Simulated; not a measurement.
Take YN in the rock salt structure (space group Fm-3m, No. 225; a = 4.820 Å) as the base. Axes: x, y, z lie along the cube axes.

Level of theory: LDA/PAW, scalar-relativistic without spin-orbit coupling.

Base values:

| Quantity | Result |
|---|---|
| Valley order | X along ⟨100⟩ 0.02 eV |
| Pressure | 0.0 GPa |

Perturbation: uniaxial strain ε_zz = +1.00 %, all other strain components held at zero; the atoms relax in the strained cell.

Problem. What does the calculation give for the energy relative to the base, valley order and pressure after the change?

Solution. The energy increases by 1.6 meV/atom; the valley order (the lowest conduction-band minima on the path, energy above the VBM, named in the base's zone) goes from X along ⟨100⟩ 0.02 eV to X along [100] 0.02 eV; X along [001] 0.05 eV; the pressure (mean of the normal stresses, compression positive) goes from zero to -1.7 GPa.

Stability against distortions was not tested. All final runs are without spin polarisation. Gaps under 0.05 eV, about the width of the smearing, are given as zero.
